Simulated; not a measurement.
```yaml
crystal:
  lattice:
    - [-6.57838, 6.58108, 6.58108]
    - [6.57838, -6.57413, 6.57413]
    - [6.57838, 6.57413, -6.57413]
  atoms:
    - { symbol: In, position: [0.00000, 0.23610, 0.75152] }
    - { symbol: In, position: [0.00000, 0.49994, 0.49994] }
    - { symbol: In, position: [0.00000, 0.75152, 0.23610] }
    - { symbol: In, position: [0.23661, 0.99883, 0.74819] }
    - { symbol: In, position: [0.00000, 0.98849, 0.98849] }
    - { symbol: In, position: [0.25090, 0.24996, 0.49928] }
    - { symbol: In, position: [0.25090, 0.49928, 0.24996] }
    - { symbol: In, position: [0.49841, 0.75108, 0.75108] }
    - { symbol: In, position: [0.23661, 0.74819, 0.99883] }
    - { symbol: In, position: [0.50000, 0.00212, 0.50212] }
    - { symbol: In, position: [0.50159, 0.25267, 0.25267] }
    - { symbol: In, position: [0.76339, 0.51158, 0.76222] }
    - { symbol: In, position: [0.50000, 0.50212, 0.00212] }
    - { symbol: In, position: [0.76339, 0.76222, 0.51158] }
    - { symbol: In, position: [0.74910, 0.99906, 0.24838] }
    - { symbol: In, position: [0.74910, 0.24838, 0.99906] }
    - { symbol: Sb, position: [0.24605, 0.49805, 0.99767] }
    - { symbol: Sb, position: [0.24660, 0.75176, 0.75176] }
    - { symbol: Sb, position: [0.24605, 0.99767, 0.49805] }
    - { symbol: Sb, position: [0.49616, 0.24795, 0.99785] }
    - { symbol: Sb, position: [0.24631, 0.24467, 0.24467] }
    - { symbol: Sb, position: [0.50384, 0.50169, 0.75180] }
    - { symbol: Sb, position: [0.50384, 0.75180, 0.50169] }
    - { symbol: Sb, position: [0.75369, 0.99836, 0.99836] }
    - { symbol: Sb, position: [0.49616, 0.99785, 0.24795] }
    - { symbol: Sb, position: [0.75395, 0.25200, 0.75162] }
    - { symbol: Sb, position: [0.75340, 0.50516, 0.50516] }
    - { symbol: As, position: [0.00000, 0.75218, 0.99738] }
    - { symbol: Sb, position: [0.75395, 0.75162, 0.25200] }
    - { symbol: As, position: [0.00000, 0.99738, 0.75218] }
    - { symbol: Sb, position: [0.00000, 0.24803, 0.50229] }
    - { symbol: Sb, position: [0.00000, 0.50229, 0.24803] }
```

The mixing enthalpy is taken against the end members in the zinc blende type, relaxed in the same cell and mesh.

All values below come from PBE (plane waves to 420 eV, PAW). Scalar-relativistic, without spin–orbit coupling; with elements this heavy it can move edges by tenths of an eV. Its k-point mesh 3×3×3, Fermi–Dirac width 0.01 eV.

Question: Give the composition and order of this alloy cell, and its volume, bond lengths, mixing enthalpy and gap.

Answer: A 32-atom cell of In(As,Sb) started in the zinc blende structure, site fractions As 0.125, Sb 0.875, short-range order -0.05 among the nearest mixed sites (0 is random, a negative value favours unlike neighbours), space group Fmm2 at the end, an ordered arrangement that its symmetry holds.
The volume per atom is 35.58 Å³. The In–Sb bonds (within 1.22 times the sum of covalent radii) comes out as 2.869 Å on average, from 2.850 to 2.887 (56), the As–In bonds (within 1.22 times the sum of covalent radii) comes out as 2.715 Å on average, from 2.707 to 2.727 (8) and the mixing enthalpy per site of the mixed sublattice is 12 meV. The departure of the mean lattice parameter from Vegard's line is under 0.15 %, inside the noise of the relaxations and the PBE gap over the mesh and listed points off it comes out as closed or nearly so.
